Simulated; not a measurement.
Consider a 16-atom supercell of MgO in the rock salt structure (space group Fm-3m, No. 225; a = 4.204 Å) at its relaxed geometry.

Method: r2SCAN (PAW; 500 eV plane waves; spin-orbit coupling left out).

Before the change:

```
Quantity    Value
--------  -------
Pressure  0.0 GPa
```

The change: a neutral Be on a Mg site, atoms relaxed at fixed cell, starting from a slightly rattled geometry.

### Question
What does the calculation give for the pressure after the change?

### Answer
The pressure goes from zero to -2.1 GPa.

### Question
What happens to the largest displacement of a host atom from its site in the perfect cell?

### Answer
The largest displacement of a host atom from its site in the perfect cell amounts to 0.18 Å.

### Question
Estimate the effect on the shift of the substituted atom off its lattice site.

### Answer
The shift of the substituted atom off its lattice site is 0.70 Å.

Other magnetic orders, which the real material may have, were not ruled out. The cell is small, so the values are those of an ordered compound at a high defect concentration; dilute-limit values will differ. Seeded moments were not kept for Be on a Mg site. The defect cell is spin-polarised and ends with 0.0 μB.
